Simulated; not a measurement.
Take WS2 in the 2H-MoS2 type structure (space group P6_3/mmc, No. 194; a = 3.1541 Å, c = 12.1373 Å; layered, stacked along the Cartesian z axis) as the base.

Method: PBE-D3(BJ) (PAW, without spin-orbit coupling).

For the base:

Band gap: 0.88 eV
Lattice parameter a: 315.4 pm
Gap character: indirect, Γ → K–Γ (47 % along)

Perturbation: the layers are restacked (two layers a cell, second turned by 180° and shifted by a/√3 the other way, start P6_3/mmc; a/√3 is a third of the long diagonal of a hexagonal layer's cell, and shifts in brackets are in units of the in-plane vectors) and relaxed.

Starting cell:

```yaml
crystal:
  lattice:
    - [-1.57704, -2.73152, 0.00000]
    - [-1.57704, 2.73152, 0.00000]
    - [0.00000, 0.00000, -12.13731]
  atoms:
    - { symbol: S, position: [0.66667, 0.33333, 0.00000] }
    - { symbol: W, position: [0.33333, 0.66667, 0.87026] }
    - { symbol: S, position: [0.66667, 0.33333, 0.74051] }
    - { symbol: S, position: [0.00000, 0.00000, 0.50000] }
    - { symbol: W, position: [0.33333, 0.66667, 0.37026] }
    - { symbol: S, position: [0.00000, 0.00000, 0.24051] }
```

Task: What happens to the band gap, lattice parameter a, energy relative to the base and gap character?

Result: The band gap increases by 0.08 eV (0.88 eV → 0.96 eV); the lattice parameter a grows by 0.6 pm to 316.0 pm; the energy rises by 8 meV/atom; the gap character (in this cell's own zone, which can be folded) stays indirect, Γ → K–Γ (47 % along).

Spin-orbit coupling, missing from the scalar runs, can matter with W. Stability against distortions was not tested.
